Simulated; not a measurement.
HgO (P3₂21, No. 154, 6 atoms in the cell; start mp-1077107; a measured phase of this formula has another space group), treated with HSE06 (plane waves, PAW).

Input:

Input:
```yaml
crystal:
  lattice:
    - [3.6149316512, 0.0, 0.0]
    - [-1.8074658256, 3.1306226429, 0.0]
    - [0.0, 0.0, 8.7427866445]
  atoms:
    - { symbol: Hg, position: [0.7660614308, 0.7660614308, 0.0] }
    - { symbol: Hg, position: [0.2339385692, 0.0, 0.6666666667] }
    - { symbol: Hg, position: [0.0, 0.2339385692, 0.3333333333] }
    - { symbol: O, position: [0.4503239892, 0.4503239892, 0.5] }
    - { symbol: O, position: [0.5496760108, 0.0, 0.1666666667] }
    - { symbol: O, position: [0.0, 0.5496760108, 0.8333333333] }
basis:
  ecutwfc: 460
  ecutrho_ratio: 4
  xc_grid: 2
kpoints:
  mp_grid: { grid: [9, 9, 4] }
  band_path:
    path:
      - [0, 0, 0]
      - [0.2, 0, 0.5]
      - [0.030303, 0.030303, 0]
    npoints: 1
hamiltonian:
  xc: hse06
  dispersion: none
  pseudopotentials: { paw: { folder: ./paw }, kind: paw }
scf:
  occupations: { method: fermi_dirac, width: 0.01 }
  convergence: { dr2_threshold: 0.0000000006 }
output:
  forces: true
  stress: true
  eigenvalues: true
  write_bands: true
```

From the output:

```
WARN output.stress: scf.exx.energy_threshold = 1e-6 eV is looser than the 6e-8 eV advised for a stress under a hybrid functional (1e-8 eV for each atom of the …
Crystal: 6 atoms, lattice volume = 98.942 Å³
Basis set: ecut = 460 eV, 2227 PW (Γ), exchange–correlation on 54×54×128 points (8 copies of the dense FFT grid, shifted against one another)
Bands: 47, of which v1, the nominal top of the filled ones, is band 39 counted from 1 (38 counted from 0)
Symmetry: 6 space group operations
Space group: P3221 (ITA 154), of the structure as read, at distance tolerance 4.6e-5 Å
k-points: 43 of 324 (time reversal used)
Initial density: superposition of atomic densities (chi_scale 0.1, normalization cell, long waves kept (reshape's long-wave potential 0.00 eV rms))
SCF iter   1: F=—  HF=-43143.726201 eV  |F-HF|=—  |Δ(HF+E_count)|=         —  Δρ=6.56e-2  dr2=2.10e0
SCF iter   2: F=—  HF=-43143.331144 eV  |F-HF|=—  |Δ(HF+E_count)|=   3.95e-1  Δρ=2.37e-2  dr2=1.59e-1
  ...
Crystal: 6 atoms, lattice volume = 98.942 Å³
Initial density: handed on by an earlier stage of this run
Crystal: 6 atoms, lattice volume = 98.942 Å³
SCF iter   4: F=—  HF=-43151.719361 eV  |F-HF|=—  |Δ(HF+E_count)|=   1.54e-8  Δρ=8.83e-7  dr2=1.91e-9
SCF iter   5: F=-43151.719361 eV  HF=-43151.719361 eV  |F-HF|=1.75e-10  |Δ(HF+E_count)|=   9.00e-9  Δρ=9.94e-7  dr2=3.73e-10
SCF 3 converged in 5 iterations: F = -43151.719361 eV  dr2 = 3.73e-10
Free energy (F): -43151.719361 eV
Internal energy: -43151.719361 eV  (E = F + TS)
E sigma→0 (E₀):  -43151.719361 eV
Fermi energy:    10.649071 eV
--- Stress (GPa, compression-positive) ---
        1.589965       0.000000       0.000000
        0.000000       1.589965      -0.000000
        0.000000      -0.000000       0.936516
  P = ⅓ Tr σ = 1.3721 GPa (13.721 kbar)
```

The PAW data were made under PBE.

Note: cell and atoms aren't relaxed at this level (pressure 1.4 GPa).

Computing time: about 7 core-minutes (a rough figure).

A start named mp-… is a Materials Project structure, which need not be a measured phase.

The program is a first-principles code.
